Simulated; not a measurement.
We consider SiO2 (Pbcn, No. 60; structure not from a measured cell), described by PBEsol (PAW).

Settings: plane-wave cutoff 520 eV, 8×8×8 k mesh, perturbation theory, scalar-relativistic PAW data made under PBE.

Computed at the level's own relaxed cell.

Task: Predict the high-frequency dielectric constant (mean over three axes) and dielectric constant ε0 (ions relaxed) (mean over three axes).

Result: 
high-frequency dielectric constant (mean over three axes): 3.55
dielectric constant ε0 (ions relaxed) (mean over three axes): 11.1

Note: the relaxation could not lower the start's symmetry, so the cell can be a saddle point above a distorted one.

The result took roughly 30 core-minutes.

The program is a quantum-chemistry and plane-wave code.
